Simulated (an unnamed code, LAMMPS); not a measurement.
Crystalline Si, 1000 atoms, one frame of classical dynamics at 800 K, cell scaled from the potential's lattice parameter to the PBE one and held. Cell 27.35 × 27.35 × 27.35 Å, Si1000, 1000 atoms. Prepared with modified Tersoff potential of Kumagai et al. (Si.tersoff.mod) in LAMMPS: 30 ps at 800 K at fixed volume, last frame. 

Basis: localised support functions (accuracy medium) on a full density matrix. k-points: zone centre alone; occupations: Fermi-Dirac, 0.069 eV; spin polarisation not allowed. Scalar-relativistic, no spin-orbit coupling.

Task: What is the computed energy, gap and bonding (PBE, support functions at accuracy medium on the grid of 420 eV run with the unnamed code)?

Result: 
- energy of this one frame (with the electrons' smearing term) over the static perfect crystal, per atom = 80 meV/atom
- Kohn-Sham gap of the cell on its k-mesh = 0.40 eV
- coordination (neighbours within 2.759 Å) = 100.0 % 4-fold
- Si-Si bonds, mean ± spread = 2.376 ± 0.078 Å
- bond angles, mean ± spread = 109.3° ± 4.8°
- pressure (static part) = 0.38 GPa
